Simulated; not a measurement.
**A computed series for CeO2: thickness series**

The reference is CeO$_{2}$ in the fluorite structure (space group Fm-3m, No. 225; a = 5.464 Å). Axes: x, y, z lie along the cube axes.

Free-standing slabs (3 atom(s) a layer) normal to [111] with 15 Å of vacuum; in-plane cell held at bulk.

Level of theory: Kohn–Sham DFT with the PBE functional, run with PAW and 420 eV plane waves, spin-orbit coupling left out.

Notes on the quantities. excess energy per area of both faces: slab less bulk energy over the cell's area: twice a surface energy.

```tsv
change	excess energy per area of both faces	band gap	smallest direct gap	gap character
base	–	1.89 eV	1.97 eV	–
1 layer	–	1.78 eV	1.85 eV	indirect, K–Γ (36 % along) → Γ
2 layers	…	…	…	…
3 layers	1.35 J/m²	1.84 eV	1.90 eV	indirect, k = (0, 0.300, 0) in the run's primitive reciprocal basis → Γ
4 layers	1.35 J/m²	1.84 eV	1.90 eV	indirect, k = (0, 0.300, 0) in the run's primitive reciprocal basis → Γ
5 layers	1.35 J/m²	1.85 eV	1.90 eV	indirect, k = (0, 0.300, 0) in the run's primitive reciprocal basis → Γ
6 layers	1.35 J/m²	1.85 eV	1.90 eV	indirect, k = (0, 0.300, 0) in the run's primitive reciprocal basis → M
```

What belongs in the blanks?


- 2 layers, excess energy per area of both faces: 1.34 J/m²
- 2 layers, band gap: 1.80 eV
- 2 layers, smallest direct gap: 1.86 eV
- 2 layers, gap character: indirect, K–Γ (50 % along) → Γ

The excess energy carries the mismatch between the slab's and the bulk's meshes. No phonon test of stability was made. Starting moments died away for the base, as expected: Ce⁴⁺ has an empty 4f shell, and stoichiometric CeO2 is non-magnetic. The final runs are not spin-polarised. Labels are those of the standard path for the cell's own space group.
